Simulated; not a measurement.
Starting geometry of a relaxation of a model of amorphous Mo₃₀N₁₅, as a machine-learned potential (CHGNet) left it. It is a model cell: composition and starting density were chosen by hand, and all elements were melted together. Formal charges leave 135 electrons over.

```yaml
crystal:
  lattice:
    - [8.32014, 0.00000, 0.00000]
    - [0.00000, 8.32014, 0.00000]
    - [0.00000, 0.00000, 8.32014]
  atoms:
    - { symbol: Mo, position: [0.44494, 0.02454, 0.56514] }
    - { symbol: Mo, position: [0.59862, 0.34304, 0.60624] }
    - { symbol: Mo, position: [0.77700, 0.63351, 0.17164] }
    - { symbol: Mo, position: [0.13427, 0.25031, 0.18191] }
    - { symbol: Mo, position: [0.61955, 0.15256, 0.86733] }
    - { symbol: Mo, position: [0.31815, 0.00444, 0.06782] }
    - { symbol: Mo, position: [0.88697, 0.72999, 0.83831] }
    - { symbol: Mo, position: [0.27898, 0.24080, 0.79303] }
    - { symbol: Mo, position: [0.92746, 0.96950, 0.24545] }
    - { symbol: Mo, position: [0.08555, 0.61950, 0.22763] }
    - { symbol: Mo, position: [0.10320, 0.07517, 0.52371] }
    - { symbol: Mo, position: [0.62720, 0.51528, 0.87558] }
    - { symbol: Mo, position: [0.04619, 0.60640, 0.58680] }
    - { symbol: Mo, position: [0.79388, 0.98959, 0.60420] }
    - { symbol: Mo, position: [0.25473, 0.82493, 0.38790] }
    - { symbol: Mo, position: [0.48585, 0.54096, 0.34717] }
    - { symbol: Mo, position: [0.26044, 0.35932, 0.47524] }
    - { symbol: Mo, position: [0.56699, 0.87318, 0.25521] }
    - { symbol: Mo, position: [0.69943, 0.68580, 0.53946] }
    - { symbol: Mo, position: [0.93537, 0.30888, 0.71977] }
    - { symbol: Mo, position: [0.13026, 0.51535, 0.91040] }
    - { symbol: Mo, position: [0.90464, 0.37558, 0.37731] }
    - { symbol: Mo, position: [0.36706, 0.66980, 0.05860] }
    - { symbol: Mo, position: [0.98682, 0.03832, 0.93939] }
    - { symbol: Mo, position: [0.63935, 0.17165, 0.33190] }
    - { symbol: Mo, position: [0.37186, 0.60368, 0.66610] }
    - { symbol: Mo, position: [0.21115, 0.85801, 0.77116] }
    - { symbol: Mo, position: [0.55720, 0.83696, 0.81915] }
    - { symbol: Mo, position: [0.45012, 0.32440, 0.09132] }
    - { symbol: Mo, position: [0.83440, 0.31821, 0.06553] }
    - { symbol: N, position: [0.66960, 0.40360, 0.23637] }
    - { symbol: N, position: [0.37365, 0.47011, 0.89031] }
    - { symbol: N, position: [0.60397, 0.73422, 0.03477] }
    - { symbol: N, position: [0.79841, 0.21875, 0.52537] }
    - { symbol: N, position: [0.05777, 0.28029, 0.93851] }
    - { symbol: N, position: [0.47707, 0.77098, 0.47359] }
    - { symbol: N, position: [0.89727, 0.63149, 0.39264] }
    - { symbol: N, position: [0.54489, 0.08880, 0.11366] }
    - { symbol: N, position: [0.00722, 0.85677, 0.63473] }
    - { symbol: N, position: [0.80270, 0.51956, 0.69394] }
    - { symbol: N, position: [0.95465, 0.80029, 0.07353] }
    - { symbol: N, position: [0.28113, 0.45940, 0.22176] }
    - { symbol: N, position: [0.16607, 0.02645, 0.27960] }
    - { symbol: N, position: [0.39644, 0.02545, 0.81521] }
    - { symbol: N, position: [0.77278, 0.95703, 0.85449] }
```

The numbers are results of PBE, scalar-relativistic without spin-orbit coupling (plane waves to 420 eV, PAW), not measurements. Sampling: one k-point at (1/4, 1/4, 1/4); Fermi-Dirac width 0.1 eV; no spin polarisation, though the count of electrons is odd. One k-point is coarse where levels lie close to the Fermi energy, as here: forces can move by some tenths of an eV/Å on a denser mesh. The cell may change its volume, not its shape.

Bonds are counted up to Mo-Mo 3.04 Å, Mo-N 2.58 Å, N-N 1.70 Å. Two cations that share two anions don't count as bonded, nor two that share one unless they lie closer than Mo-Mo 2.95 Å.

Q: What does the relaxation do?

A: The energy falls by 66 meV/atom in 20 steps, and the largest force component goes from 1.37 to 0.017 eV/Å. The run converged. The volume changes by +0.9 %, to 581.2 Å³ (the energy change holds a step of up to some meV/atom where a fresh plane-wave basis is taken at the new cell). Stress components of up to 3.8 GPa stay. Mean coordination at one set of cut-offs (metal atoms count anions alone where O, N, F or Cl are present): Mo 2.73 to 2.67, N 5.47 to 5.33.

Q: How do the atoms move (Å, apart from the cell's own change and a common shift)?

A: 
| atom | dx | dy | dz |
|---|---|---|---|
| N40 | 0.55 | 0.31 | 0.44 |
| N41 | -0.27 | -0.14 | 0.51 |
| Mo7 | -0.06 | 0.07 | 0.58 |
| Mo21 | -0.11 | 0.15 | -0.52 |
| N39 | 0.30 | 0.20 | -0.40 |
| N33 | -0.10 | 0.39 | 0.19 |
| Mo17 | -0.30 | 0.32 | -0.08 |
| Mo24 | 0.03 | 0.27 | -0.34 |
| Mo9 | 0.02 | 0.24 | -0.24 |
| Mo2 | -0.26 | -0.22 | -0.05 |
| Mo20 | -0.34 | 0.04 | -0.04 |
| Mo19 | 0.07 | -0.30 | 0.14 |
| Mo11 | 0.17 | 0.19 | -0.21 |
| Mo3 | -0.31 | -0.11 | -0.01 |
| Mo13 | -0.03 | 0.26 | -0.16 |
| Mo29 | 0.28 | 0.11 | -0.03 |
| Mo25 | 0.20 | -0.18 | -0.11 |
| N37 | -0.14 | -0.21 | -0.08 |
| N38 | -0.24 | -0.05 | 0.09 |
| N35 | 0.04 | 0.19 | -0.17 |
| Mo18 | -0.10 | -0.04 | 0.23 |
| Mo10 | -0.14 | -0.17 | -0.11 |
| Mo12 | 0.07 | -0.16 | -0.18 |
| N36 | 0.03 | -0.18 | 0.16 |
| Mo14 | 0.21 | -0.03 | -0.07 |
| N45 | 0.11 | -0.04 | -0.17 |
| Mo6 | -0.13 | -0.15 | 0.02 |
| Mo23 | 0.11 | -0.15 | 0.03 |
| N34 | -0.17 | -0.06 | 0.02 |
| Mo28 | 0.13 | -0.11 | -0.05 |
| Mo1 | -0.08 | 0.07 | 0.14 |
| Mo8 | 0.14 | 0.02 | 0.10 |
| Mo4 | 0.02 | 0.02 | -0.15 |
| Mo16 | 0.02 | -0.12 | 0.08 |
| N31 | 0.03 | -0.13 | 0.06 |
| Mo22 | -0.05 | -0.07 | 0.09 |
| N44 | 0.08 | -0.04 | 0.09 |
| Mo15 | 0.06 | -0.05 | 0.10 |
| Mo5 | 0.06 | -0.08 | 0.07 |
| Mo26 | 0.04 | -0.10 | 0.04 |
| Mo30 | 0.10 | 0.04 | 0.02 |
| Mo27 | 0.00 | 0.09 | 0.05 |
| N32 | -0.04 | -0.05 | 0.04 |
| N42 | -0.03 | -0.05 | -0.04 |
| N43 | 0.02 | 0.00 | -0.07 |
